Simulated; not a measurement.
For MgCl2 (R-3m, No. 166), LDA (PAW) gives:

```
Quantity               Result
-------------------  --------
lattice constant a    3.568 Å
lattice parameter c  17.097 Å
```

Q: What does r²SCAN-D4 (PAW) give for the same quantities?

A: 
- lattice constant a: 3.630 Å (goes up by 1.7 %)
- lattice parameter c: 17.694 Å (increases by 3.5 %)

Changes are worked out from the printed values.

Unless a cell is named, each level is at its own relaxed cell (LDA 20.94, r²SCAN-D4 22.43 Å³/atom).

Caveats: the relaxation could not lower the start's symmetry, so the cell can be a saddle point above a distorted one (LDA, r²SCAN-D4). The program's density-functional and Hartree–Fock values are scalar-relativistic unless marked +SOC, with PAW data made under PBE.

The program is an electronic-structure code.
